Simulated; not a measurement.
Slabs of growing thickness of the unreconstructed (110) surface of CoAl (top plane Al + Co, bottom plane Al + Co), cut through 8 bonds a cell (second neighbours counted as bonds too): one cell (area 11.503 Å²), one k-mesh (13x9x1), Fermi-Dirac smearing 0.1 eV, no spin, all atoms relaxed, both faces alike. ε = E − N × (-2832.32 eV), an offset taken to keep the numbers short.

Level of theory: PBE (plane waves to 420 eV, PAW).

| atoms N | ε (eV) | work function (eV) |
|---|---|---|
| 8 | 2.318 | 4.85 |
| 10 | 2.099 | 4.84 |
| 14 | 1.680 | 4.84 |
| 16 | 1.483 | 4.84 |
| 20 | 1.082 | 4.84 |
| 24 | 0.688 | 4.84 |
| 32 | ? | 4.84 |

### Question
Fit ε = 2Aγ + N δ to the rows given, find the surface energy γ and predict ε for the thickest slab.

### Answer
Least squares gives δ = -0.1017 eV an atom and an intercept of 3.117 eV, so γ = 3.117/(2 × 11.503) eV/Å² × 16.02 = 2.17 J/m². For N = 32: 3.117 + 32 × (-0.1017) = -0.137 eV; the run gave -0.105 eV, 0.032 eV from the prediction. Against a separate bulk run in a cell laid along the same planes the thickest slab gives γ = 2.14 J/m².

Left out: N = 4, N = 6 (under 5 Å); 2 runs of this family that did not converge or found no flat vacuum level.
